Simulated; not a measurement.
A structure of Sc-slab on MoSSe (a run towards one local minimum of the spacing) (MoSSe trigonal-prismatic (1H); facing atoms over hollows or bridges; layers strained to one cell) off equilibrium:

```
CELL_PARAMETERS angstrom
      3.21714     0.00000     0.00000
     -1.60857     2.78612     0.00000
      0.00000     0.00000    31.80000
ATOMIC_POSITIONS crystal
  S  0.66667 0.33333 0.28302
  Mo 0.33333 0.66667 0.33113
  Se 0.66667 0.33333 0.38522
  Sc 0.00000 0.00000 0.47642
  Sc 0.66667 0.33333 0.55660
  Sc 0.00000 0.00000 0.63679
  Sc 0.66667 0.33333 0.71698
```

Level of theory: PBE+D3(BJ) (plane waves to 420 eV, PAW). No spin–orbit coupling; the runs are not spin-polarised. Its k-point mesh 15×15×1, Fermi–Dirac width 0.05 eV. A dipole correction is on.

Problem. What forces act on the atoms (eV/Å, in the order given)?

Solution. 
```
atom     Fx     Fy      Fz
----  -----  -----  ------
S1    0.000  0.000  -0.024
Mo2   0.000  0.000  -0.292
Se3   0.000  0.000   0.775
Sc4   0.000  0.000  -0.261
Sc5   0.000  0.000  -0.292
Sc6   0.000  0.000   0.116
Sc7   0.000  0.000  -0.022
```
